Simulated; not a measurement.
## BAs, element substitutions

The reference is BAs in the zinc blende structure (space group F-43m, No. 216; a = 4.809 Å).

Each row replaces one element on all its sites; cell and atoms are relaxed.

The values are results of PBE/PAW, no SOC, earlier PAW set, not measurements.

```tsv
variant	gap character	width of the top valence band	lattice parameter a
base	indirect, Γ → Γ–X (82 % along)	5.07 eV	4.809 Å
As → N	indirect, Γ → X	6.45 eV	3.624 Å
B → Ga	direct at Γ	3.12 eV	5.746 Å
As → Br	indirect, W → X	2.84 eV	6.076 Å
```

Gaps are read on the SCF mesh and a high-symmetry path. No phonon test of stability was made. As relaxed here, BBr is a hypothetical phase, not in the database extracts checked.
